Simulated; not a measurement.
## Point defect Hf vacancy + O vacancy (V_Hf+V_O) in HfSiO4 (I4_1/amd)

The numbers are results of PBE, PAW (plane waves to 420 eV), not measurements. Cell: 96 sites, 1×1×2 repeats of a cell of 48 atoms; final energies on a 2×2×2 shifted mesh. Sites at the start: the Hf site; O 2.14 Å away. Finite-size correction: monopole term and site-potential alignment. Dielectric constants: PBE linear response of the host. Host gap at this level: 5.31 eV. These values are not converged in cell size to better than tenths of an eV. PBE underestimates the host's gap, which shifts levels and can delocalise carriers. Spin–orbit coupling is left out, which matters for these heavy elements. Each state is the lowest found from its start.

The name describes the start.

Charges with a result: +1, 0, −1. Others weren't obtained, and one of them could lie lower, also by skipping a charge.

| charge | moment (μB) | largest move off a lattice site (Å) | image correction with alignment (eV) | above the lowest spin state (eV) |
|---|---|---|---|---|
| +1* | 3.0 | 0.58 | – | 0.00 |
| +1* | 3.0 | 0.58 | – | 0.00 |
| 0† | 2.0 | 0.60 | 0.00 | 0.00 |
| 0† | not spin-polarised | 0.61 | 0.00 | 0.14 |
| −1† | 1.0 | 0.64 | 0.78 | 0.00 |
| −1† | 1.0 | 0.64 | 0.78 | 0.00 |

* At this level the carrier isn't localised at the defect: at charge +1 holes occupy the valence band. Such a state is shallow or no state of the defect, and this cell gives it no level.

† Not settled in this cell, so no level is given: charge 0: a level filled in part, carriers not clearly localised; charge −1: carriers not clearly localised, a large or scattered potential alignment.

Starting moments that weren't kept: charge +1 began with 1 μB and ended with 3.0; charge −1 began with 3 μB and ended with 1.0.

Flagged in the runs: a host whose relaxation on this sampling wasn't shown to rest, a strain field that reaches the edge of the cell.

All states together cost about 17 core-hours (a rough figure).
